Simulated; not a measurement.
Take SnO$_{2}$ in the rutile structure (space group P4_2/mnm, No. 136) as the base.

```yaml
crystal:
  lattice:
    - [4.82757, 0.00000, 0.00000]
    - [0.00000, 4.82757, 0.00000]
    - [0.00000, 0.00000, 3.23813]
  atoms:
    - { symbol: Sn, position: [0.00000, 0.00000, 0.00000] }
    - { symbol: Sn, position: [0.50000, 0.50000, 0.50000] }
    - { symbol: O, position: [0.30658, 0.30658, 0.00000] }
    - { symbol: O, position: [0.80658, 0.19342, 0.50000] }
    - { symbol: O, position: [0.19342, 0.80658, 0.50000] }
    - { symbol: O, position: [0.69342, 0.69342, 0.00000] }
```

Cartesian axes are those of the cell as printed.

Level of theory: PBE (PAW; 420 eV plane waves; no spin-orbit coupling).

Before the change:

The electron mass is 0.16 mₑ along c, 0.17 mₑ across (at Γ) and the valence-band top at Γ comes out as 0.00, -0.74, -0.74 eV. The band gap comes out as 0.68 eV.

Now apply this change: uniaxial strain ε_xx = −0.60 %, all other strain components held at zero; the atoms relax in the strained cell.

Q: What happens to the electron mass?

A: The electron mass becomes 0.16 mₑ along z, 0.17 mₑ across (at Γ) (base: 0.16 mₑ along c, 0.17 mₑ across (at Γ)).

Q: How does this affect the stress?

A: The stress (xx, yy, zz, yz, xz, xy; compression positive) comes out as (1.27, 0.86, 0.78, 0.00, 0.00, 0.00) GPa.

Q: Estimate the effect on the valence-band top at Γ.

A: The valence-band top at Γ (three highest levels, from the VBM) changes from 0.00, -0.74, -0.74 eV to 0.00, -0.72, -0.75 eV.

Q: How does this affect the band gap?

A: The band gap grows by 0.05 eV to 0.73 eV.

Q: Estimate the effect on the energy relative to the base.

A: The energy goes up by 0.3 meV/atom.

Masses are band curvatures over ±0.01 Å⁻¹ around the edge. No phonon test of stability was made.
